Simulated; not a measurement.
Consider Be in the hcp (Mg type) structure (space group P6_3/mmc, No. 194; a = 2.263 Å, c = 3.566 Å; relaxed with 0.1 eV smearing). Axes: x lies along a and z along c of the hexagonal cell.

Method: PBE (plane waves to 420 eV, PAW, spin-orbit coupling left out).

Now apply this change: a pure shear with ε_xz = ε_zx = 0.0114, atoms relaxed at fixed cell.

**Question.** Predict the stress tensor and what it implies for the stiffness.

**Answer.** Stress of the strained cell less that of the base (GPa, compression positive):
```
    0.0     0.0    -3.8
    0.0     0.0     0.0
   -3.8     0.0     0.2
```

Then −Δσ/γ with γ = 2ε = 0.0228 gives relaxed-ion elastic constants: C55 ≈ 166 GPa.

Whether these cells are dynamically stable was not tested.

The program is an electronic-structure code.
